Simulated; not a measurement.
The program is run on MgAl (R-3m, 2 atoms in the cell), and the run fails. The aim is a self-consistent single point with DFT, PBEsol, plane waves, default PAW files made with PBE.

Cell that was meant: a = 5.3273 Å, b = 5.3273 Å, c = 5.3273 Å, α = 32.80°, β = 32.80°, γ = 32.80°.

Part of the input:

```yaml
# MgAl
crystal:
  lattice:
    - [0.795950, 0.459542, 2.665062]
    - [-0.795950, 0.459542, 2.665062]
    - [0.000000, -0.919083, 2.665062]
  atoms:
    - { symbol: Mg, position: [0.500000, 0.500000, 0.500000] }
    - { symbol: Al, position: [0.000000, 0.000000, 0.000000] }
```

Log, with long lists cut:

```
SCF iter   1: F=—  HF=-2363.813854 eV  |F-HF|=—  |Δ(HF+E_count)|=         —  Δρ=6.08e-1  dr2=1.65e1  ethr=1.77e-3  ⟨swp⟩=8.6  Hψ=21036  notcnv=0  defer=1
all-band conjugate gradients solve this SCF's bands
preconditioner: auto → none
SCF iter   2: F=—  HF=-2359.176578 eV  |F-HF|=—  |Δ(HF+E_count)|=    4.64e0  S|Δr|=    0.00e0  Δρ=3.05e-1  dr2=4.92e0  ethr=1.77e-3  ⟨swp⟩=7.6  Hψ=11334  notcnv=0  defer=122
   [... lines left out ...]
SCF iter   7: F=—  HF=-2358.205314 eV  |F-HF|=—  |Δ(HF+E_count)|=   1.30e-6  S|Δr|=    0.00e0  Δρ=7.08e-4  dr2=2.43e-5  ethr=8.53e-7  ⟨swp⟩=2.2  Hψ=2991  notcnv=0  defer=108
SCF iter   8: F=—  HF=-2358.205330 eV  |F-HF|=—  |Δ(HF+E_count)|=   1.66e-5  S|Δr|=    0.00e0  Δρ=1.30e-4  dr2=7.85e-7  ethr=1.87e-7  ⟨swp⟩=2.0  Hψ=3047  notcnv=0  defer=108
SCF iter   9: F=-2358.205330 eV  HF=-2358.205330 eV  |F-HF|=2.51e-9  |Δ(HF+E_count)|=   6.24e-8  S|Δr|=    0.00e0  Δρ=1.35e-5  dr2=5.49e-9  ethr=7.69e-10  ⟨swp⟩=19.1  Hψ=24141  notcnv=0
Error: refused after 9 iterations: one_centre_occupation = 2.21e0 (threshold 2.00e0); read on the Mg atom at site 0 (counted from 0), in its partial waves of l = 2. The loop had accepted its state. The figure is how many electrons the atom's PAW partial-wave expansion lays in one spin orbital inside its sphere. Of a state that the partial waves describe, at an atom whose sphere does not reach far into another's, it is at most what a level can hold: about one, and more with the corrected tetrahedra; the threshold leaves room over one. Most likely the run has filled a ghost state, a level that the dataset's projectors bind and the atom lacks (a dataset that is sound under one [...]
```

**Question.** Find the mistake and give the fix.

**Answer.** The fault is this: lattice multiplied by the bohr radius once too often. Bohr and ångström differ by a factor of 1.89; the cell that the program reads is then far too large or far too small. To fix it, give the lengths in the unit that the key or card expects. The run ended without a result after 9 iterations.

The sound input it was made from differs as follows (other fixes are possible):
```diff
-    - [0.795950, 0.459542, 2.665062]
-    - [-0.795950, 0.459542, 2.665062]
-    - [0.000000, -0.919083, 2.665062]
+    - [1.504127, 0.868408, 5.036237]
+    - [-1.504127, 0.868408, 5.036237]
+    - [0.000000, -1.736815, 5.036237]
```

With that input, the run converged in 6 iterations: free energy E − TS (on the zero of these files) -2436.5162 eV; Fermi level (on the code's own zero) 6.44 eV; pressure -1.68 GPa (DFT, PBEsol, plane waves, default PAW files made with PBE).

On the sound input: the starting cell comes from a database of computed structures (which also holds hypothetical and non-ambient phases and stackings), without a prior relaxation at this level. Its lattice was rescaled by a random factor within 2.5 % of one. The program's pressure includes its estimate of the finite-basis (Pulay) stress.
